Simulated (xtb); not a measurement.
xtb 6.7.1, GFN1-xTB: Cu(SH)(acac)(tmeda) (CC1=CC(C)=[O]->[Cu]2([SH])([O]1)<-[N](C)(C)CC[N]->2(C)C), charge 0, multiplicity 2, 41 atoms. The geometry is a generated start, not checked to be a minimum at this level.

```
Item                      Result
-----------------  -------------
run flags                 --grad
method                  GFN1-xTB
--acc                1 (default)
--etemp (K)        300 (default)
basis functions              128
valence electrons            107
```

Charge 0 and multiplicity 2 are set for this test and not shown to be the ground state. GFN-xTB has no spin term: --uhf 1 sets the occupations alone.

One run each on 1 thread. Values of broydamp tried: 0.02, 0.05, 0.1, 0.2, 0.4 (default), 0.6, 0.8, 1.

Which value of broydamp needs the fewest SCC iterations, and what happens away from it?

Fewest SCC iterations: 0.4 (default) with 12. The count rises to 42 at 0.02. All converge to one solution.

```csv
broydamp,SCC iterations,end
0.02,42,same solution
0.05,37,same solution
0.1,26,same solution
0.2,15,same solution
0.4 (default),12,same solution
0.6,14,same solution
0.8,19,same solution
1,22,same solution
```
